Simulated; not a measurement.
**KNbO3: response to strain**

Consider KNbO3 (space group P4mm, No. 99; a = 3.969 Å, c = 4.067 Å). Axes: x, y, z lie along a, b, c of the conventional cell.

Strains are applied to the cell and any free atomic positions relax; under biaxial strain the out-of-plane vector relaxes too; under stress the whole cell relaxes.

Levels (PAW): PBEsol (420 eV, scalar-relativistic without spin-orbit coupling); r2SCAN (500 eV, without spin-orbit coupling); HSE06 (420 eV, scalar-relativistic without spin-orbit coupling).

Band gaps by level, all at the geometries relaxed with PBEsol:

```tsv
case	PBEsol	r2SCAN	HSE06
base	1.57 eV	2.01 eV	2.91 eV
biaxial strain −1.03 %, plane normal [001], relaxed out of plane	1.62 eV	2.07 eV	2.98 eV
isotropic strain +0.93 %	1.52 eV	1.95 eV	2.84 eV
uniaxial stress, 8 GPa compression along z	1.52 eV	1.96 eV	2.84 eV
```

Single points use the geometry relaxed with PBEsol. HSE06 gaps are upper bounds (no full band path). All cells stayed tetragonal (P4mm), so the polar displacements could only lie along z. Under 8 GPa along z they nearly vanish, and a cell polarised in the plane, which was not tried, may be lower in energy and have another gap. Stability under load was not tested beyond the relaxation. This is not the structure that KNbO3 has at room temperature and ambient pressure.
